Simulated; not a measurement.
The parent structure is ZnS in the zinc blende structure (space group F-43m, No. 216; a = 5.389 Å). Axes: x, y, z lie along the cube axes.

Structures relaxed with r2SCAN, spin-orbit coupling left out.

Base:

Simulated powder pattern, Co Kα, λ = 1.79026 Å (kinematic, ideal powder, no thermal factors, no anomalous dispersion; the 10 strongest lines at most, above 2 %, up to 2θ = 90°):

```csv
2θ (°),I/Imax (%),hkl
33.44,100,(111)
38.80,12,(200)
56.04,59,(220)
66.86,39,(311)
70.25,3.0,(222)
83.27,9.3,(400)
```

Modification: biaxial strain +0.83 %, plane normal [111], relaxed out of plane (Cartesian); in-plane vectors clamped, the third vector and the atoms free.

Where do the lines fall after the change?


Simulated powder pattern, Co Kα, λ = 1.79026 Å (kinematic, ideal powder, no thermal factors, no anomalous dispersion; the 10 strongest lines at most, above 2 %, up to 2θ = 90°):

```csv
2θ (°),d (Å),I/Imax (%),hkl
33.21,3.133,100,(1 -1 1)
33.62,3.096,33,(111)
38.65,2.705,16,(200)
55.54,1.921,40,(2 -2 0)
56.08,1.904,39,(202)
66.27,1.638,13,(3 -1 -1)
66.51,1.632,27,(3 -1 1)
67.00,1.622,12,(311)
69.71,1.566,3.0,(2 -2 2)
82.89,1.352,12,(400)
```

The indices refer to the base's conventional cell; one index is shown for lines that coincide. The space group is now R3m (No. 160).

Stability against distortions was not tested.
